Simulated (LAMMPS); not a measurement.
Pressure dependence of Mo (bcc) at 1740 K, from the crystal.

Model: MD with a machine-learned potential, pair style snap, file Mo_Chen_PRM2017.snap (LAMMPS).

```csv
P (GPa),state,volume,coordination number
0,crystal; no diffusion seen in 9.0 ps,16.451 ± 0.004 Å³/atom,14.0 (counted to 3.86 Å)
2,crystal; no diffusion seen in 9.0 ps,16.303 ± 0.004 Å³/atom,14.0 (counted to 3.86 Å)
5,crystal; no diffusion seen in 9.0 ps,16.072 ± 0.003 Å³/atom,14.0 (counted to 3.82 Å)
```

Caution: a run this short can hold a crystal over, or a liquid under, the potential's own melting point, which these runs don't give.

Estimate the isothermal bulk modulus at zero pressure. A parabola P(ln V) through the three points gives −dP/d ln V = 230 GPa at zero pressure. This is a rough value: the parabola makes the crystal softer under pressure, where metals normally stiffen, so scatter in the volumes and temperatures of these short runs shapes its slope.

States go by the mean squared displacement: a species diffuses where it passes 1.5 Å², still rises and gives D over 1e-6 cm²/s; a crystal has left its structure where atoms lie 0.35 Å off their sites on average or a cubic box changes its shape by 3 %, or the axial ratios of another lie 8 % off the starting cell's, which the potential's own relaxation can also do.

Uncertainties are statistical and leave out the potential's own error.
